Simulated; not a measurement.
Start of a relaxation of (GaSb)7/(HgTe)7 zinc blende (110) superlattice on HgTe (the substrate's cell is 0.1 % off cubic on its mesh, so the two in-plane strains differ):

```xyz
28
Lattice="4.7048 0.0000 0.0000 0.0000 6.6462 0.0000 0.0000 0.0000 31.0841" Properties=species:S:1:pos:R:3 pbc="T T T"
Ga     0.0000     0.0000     0.0000
Sb     2.3524     1.6615     0.0000
Ga     2.3524     3.3231     2.0882
Sb     0.0000     4.9846     2.0882
Ga     0.0000     0.0000     4.1764
Sb     2.3524     1.6615     4.1764
Ga     2.3524     3.3231     6.2646
Sb     0.0000     4.9846     6.2646
Ga     0.0000     0.0000     8.3528
Sb     2.3524     1.6615     8.3528
Ga     2.3524     3.3231    10.4410
Sb     0.0000     4.9846    10.4410
Ga     0.0000     0.0000    12.5291
Sb     2.3524     1.6615    12.5291
Hg     2.3524     3.3231    14.7494
Te     0.0000     4.9846    14.7494
Hg     0.0000     0.0000    17.1018
Te     2.3524     1.6615    17.1018
Hg     2.3524     3.3231    19.4542
Te     0.0000     4.9846    19.4542
Hg     0.0000     0.0000    21.8066
Te     2.3524     1.6615    21.8066
Hg     2.3524     3.3231    24.1590
Te     0.0000     4.9846    24.1590
Hg     0.0000     0.0000    26.5114
Te     2.3524     1.6615    26.5114
Hg     2.3524     3.3231    28.8638
Te     0.0000     4.9846    28.8638
```

The numbers are results of PBE (plane waves to 420 eV, PAW), not measurements. Scalar-relativistic, without spin–orbit coupling. Its k-point mesh 7×5×1, Fermi–Dirac width 0.01 eV.

Held fixed: cell quantities a, b, angles; free forces relaxed under 0.02 eV/Å.

What does it relax into, and how much energy is released?

The energy falls by 0.348 eV, and the end has space group Pmm2, which the start had and the run cannot lower.

```xyz
28
Lattice="4.7048 0.0000 0.0000 0.0000 6.6462 0.0000 0.0000 0.0000 31.4040" Properties=species:S:1:pos:R:3 pbc="T T T"
Ga     0.0000    -0.0402    -0.0314
Sb     2.3524     1.4856    -0.0306
Ga     2.3524     3.2210     2.0663
Sb     0.0000     4.8094     2.0439
Ga     0.0000    -0.0964     4.1828
Sb     2.3524     1.5042     4.1996
Ga     2.3524     3.2266     6.3290
Sb     0.0000     4.8259     6.3290
Ga     0.0000    -0.0964     8.4753
Sb     2.3524     1.5042     8.4585
Ga     2.3524     3.2210    10.5918
Sb     0.0000     4.8094    10.6142
Ga     0.0000    -0.0402    12.6895
Sb     2.3524     1.4856    12.6887
Hg     2.3524     3.3043    14.8202
Te     0.0000     5.1017    14.9580
Hg     0.0000     0.1697    17.3231
Te     2.3524     1.8266    17.3324
Hg     2.3524     3.4733    19.6876
Te     0.0000     5.1336    19.6691
Hg     0.0000     0.1422    22.0311
Te     2.3524     1.8047    22.0311
Hg     2.3524     3.4733    24.3745
Te     0.0000     5.1336    24.3930
Hg     0.0000     0.1697    26.7390
Te     2.3524     1.8266    26.7297
Hg     2.3524     3.3043    29.2419
Te     0.0000     5.1017    29.1041
```
